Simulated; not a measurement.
Functionals compared on the (11-22) surface of hexagonal (lonsdaleite) Ge in its 1x1 cell, outermost plane spacing 1.30 Å in the ideal cut (in the relaxation 4 Ge–Ge bonds formed), in the program (plane waves, PAW). The structure was relaxed with PBE; the other rows are single points on it, each with its references at the same level. Cutoff 420 eV (500 eV for r2SCAN).

Model: 28-atom slab, 11.7 Å thick at the start, 4x4x1 mesh, Fermi-Dirac 0.025 eV, dipole correction, all atoms relaxed; symmetry of the start imposed; no spin (no spin-polarised run to compare, though such a face may carry moments), no spin-orbit, no U. The slab shows no gap over 0.04 eV on its mesh. These notes are the PBE run's.

```csv
functional,surface energy (J/m²),work function of the top face (eV),rough cost of the single point
PBE,0.94,4.15,–
LDA,1.12,4.43,roughly 2.6 core-minutes
PBEsol,1.04,4.24,very roughly 2.8 core-minutes
RPBE,0.86,4.03,around 2.8 core-minutes (rough)
r2SCAN,1.22,4.23,about 6 core-minutes (a rough figure)
```

The program is a first-principles code.
